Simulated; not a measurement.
GeS: response to strain

Start from GeS in the GeS type structure (space group Pnma, No. 62; a = 10.6609 Å, b = 3.6812 Å, c = 4.3557 Å; layered, stacked along the Cartesian x axis). Axes: x, y, z lie along a, b, c of the conventional cell.

Strains are applied to the cell and any free atomic positions relax; under biaxial strain the out-of-plane vector relaxes too.

Levels (PAW): PBE-D3(BJ) (420 eV, scalar-relativistic without spin-orbit coupling); HSE06 (420 eV, no spin-orbit coupling).

Band gaps by level, all at the geometries relaxed with PBE-D3(BJ):

```json
[
 {"case": "base", "PBE-D3(BJ)": "1.24 eV", "HSE06": "1.80 eV"},
 {"case": "biaxial strain +1.25 %, plane normal [001], relaxed out of plane", "PBE-D3(BJ)": "1.14 eV", "HSE06": "?"},
 {"case": "uniaxial strain ε_xx = +0.29 %", "PBE-D3(BJ)": "1.22 eV", "HSE06": "?"},
 {"case": "tensor shear ε_xy = −3.44 %", "PBE-D3(BJ)": "1.25 eV", "HSE06": "1.80 eV"}
]
```

**Question.** What belongs in the blanks?

**Answer.** 
- biaxial strain +1.25 %, plane normal [001], relaxed out of plane, HSE06: 1.71 eV
- uniaxial strain ε_xx = +0.29 %, HSE06: 1.79 eV

Single points use the geometry relaxed with PBE-D3(BJ). HSE06 gaps are upper bounds (no full band path). Whether these cells are dynamically stable was not tested. The program warned that a D3 coordination switch lies within reach, so dispersion energies are less smooth here.
